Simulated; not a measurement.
## Element substitutions in BAs

Start from BAs in the zinc blende structure (space group F-43m, No. 216; a = 4.7679 Å).

Each row replaces one element on all its sites; cell and atoms are relaxed.

Levels (PAW): PBEsol (420 eV, scalar-relativistic without spin-orbit coupling); r2SCAN (500 eV, scalar-relativistic without spin-orbit coupling).

Band gaps by level, all at the geometries relaxed with PBEsol:

```json
[
 {"case": "base", "PBEsol": "1.08 eV", "r2SCAN": "1.37 eV"},
 {"case": "As → P", "PBEsol": "1.11 eV", "r2SCAN": "?"},
 {"case": "As → Au", "PBEsol": "zero", "r2SCAN": "zero"},
 {"case": "As → Ga", "PBEsol": "zero", "r2SCAN": "zero"}
]
```

Q: Some entries are withheld; estimate them.

A: 
- As → P, r2SCAN: 1.40 eV

Single points use the geometry relaxed with PBEsol. Whether these cells are dynamically stable was not tested. As relaxed here, AuB and GaB are hypothetical phases, not in the database extracts checked. All final runs are without spin polarisation.
